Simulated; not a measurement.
Base system: Ag in the fcc (Cu type) structure (space group Fm-3m, No. 225; a = 4.1483 Å; relaxed with 0.1 eV smearing). Axes: x, y, z lie along the cube axes.

Calculations: PBE, without spin-orbit coupling.

Strains are applied to the cell and any free atomic positions relax; under biaxial strain the out-of-plane vector relaxes too.

One change was made to it. Results:

The energy rises by 120 meV/atom; the pressure goes from zero to 19.2 GPa.

Task: Which change produced these results?
(A) biaxial strain −0.84 %, plane normal [001], relaxed out of plane
(B) uniaxial strain ε_zz = −4.96 %
(C) isotropic strain −4.58 %
(D) strain tensor (xx, yy, zz, yz, xz, xy) = (−0.98, +0.21, +1.67, +1.66, +0.55, +0.30) %
(E) strain tensor (xx, yy, zz, yz, xz, xy) = (−0.45, +0.56, −1.12, −0.63, +0.49, +1.26) %

Result: C, isotropic strain −4.58 %. For comparison, the energy relative to the base in the other runs: biaxial strain −0.84 %, plane normal [001], relaxed out of plane gives +0.6 meV/atom; strain tensor (xx, yy, zz, yz, xz, xy) = (−0.98, +0.21, +1.67, +1.66, +0.55, +0.30) % gives +3.4 meV/atom; strain tensor (xx, yy, zz, yz, xz, xy) = (−0.45, +0.56, −1.12, −0.63, +0.49, +1.26) % gives +2.7 meV/atom; uniaxial strain ε_zz = −4.96 % gives +17 meV/atom.

No phonon test of stability was made.
